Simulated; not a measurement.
Terminations of the (113) surface of silicon, measured from the surface '1 pair of surface atoms bonded, H on every dangling bond'. Atoms come from or go to: B: alpha boron, C: graphite, Cl: ½ Cl2(g), Ge: germanium, H: ½ H2(g), P: black phosphorus, Si: silicon. ΔE is the energy of forming the row's surface from that one (negative: more stable at these reservoirs); the vacuum level's shift is aligned on the shared bottom. No zero-point or thermal terms. These are constructed structures in small cells; real faces may alloy, dewet or reconstruct in larger ones, and not all known structures of the face are among them. Slabs of about 17 Å, Fermi-Dirac smearing of 0.025 eV. Bottom of the slabs: built like the top, H on every dangling bond, free. Relaxed from the named starts with such symmetry as they have, on meshes of like density; energies extrapolated to zero smearing; spin only where a row says so; no spin-orbit coupling, no U. Brackets mark spin-polarised runs, whose order is one that fits the cell. Where a second, spin-polarised start was run, the lower counts. A dash marks a value that is undefined for that row (no clear gap, or no work function of a gapped slab) or was not read reliably on its mesh.

The numbers are results of PBE (plane waves to 420 eV, PAW), not measurements.

```tsv
surface	atoms added per 1x1	ΔE per 1x1 (eV)	slab gap (eV)	shift of the vacuum level (eV)	work function (eV)
1 pair of surface atoms bonded, C on one of 4 atoms under the surface, H on every dangling bond (like top atoms buckled by 0.4 Å)	+0.5 C, -0.5 Si	0.80	0.86	0.08	–
1 pair of surface atoms bonded, Ge on the surface atoms and those under them, no caps	+4 Ge, -2 H, -4 Si	1.13	0.52	-0.04	–
1 pair of surface atoms bonded, Ge on one of 4 atoms of the third shell, Cl on every dangling bond	+2 Cl, +0.5 Ge, -2 H, -0.5 Si	-2.91	…	1.13	–
1 pair of surface atoms bonded, Cl on a one-bond Si at depth 0.4 Å, H on the other 3 dangling bonds	+0.5 Cl, -0.5 H	-0.79	1.00	0.42	–
1 pair of surface atoms bonded, C on one of 4 surface atoms, H on every dangling bond	+0.5 C, -0.5 Si	0.25	1.00	-0.15	–
1 pair of surface atoms bonded, P on one of 4 atoms under the surface, no caps [spin, 0.8 μB a cell]	-2 H, +0.5 P, -0.5 Si	1.70	–	0.60	4.64
1 pair of surface atoms bonded, Ge on one of 4 surface atoms, H on every dangling bond	+0.5 Ge, -0.5 Si	…	1.02	0.00	–
1 pair of surface atoms bonded, B on one of 4 atoms under the surface, Cl on every dangling bond [spin start, no net moment]	+0.5 B, +2 Cl, -2 H, -0.5 Si	…	–	1.45	6.27
1 pair of surface atoms bonded, Cl on both atoms of one pair (paired Si at depth 0.0 Å) alone [spin, 2.0 μB a cell]	+1 Cl, -2 H	-0.47	0.31	0.84	–
1 pair of surface atoms bonded, C on one of 4 surface atoms, no caps	+0.5 C, -2 H, -0.5 Si	2.02	0.56	0.23	–
1 pair of surface atoms bonded, C on one of 4 surface atoms, Cl on every dangling bond	+0.5 C, +2 Cl, -2 H, -0.5 Si	-1.95	1.00	1.08	–
1 pair of surface atoms bonded, B on one of 4 surface atoms (three bonds, no cap there), Cl on every dangling bond elsewhere	+0.5 B, +1.5 Cl, -2 H, -0.5 Si	-1.59	0.61	1.10	–
```

Question: What belongs in the gaps?

Answer: 
- 1 pair of surface atoms bonded, Ge on one of 4 atoms of the third shell, Cl on every dangling bond, slab gap (eV): 0.99
- 1 pair of surface atoms bonded, Ge on one of 4 surface atoms, H on every dangling bond, ΔE per 1x1 (eV): 0.08
- 1 pair of surface atoms bonded, B on one of 4 atoms under the surface, Cl on every dangling bond [spin start, no net moment], ΔE per 1x1 (eV): -2.36
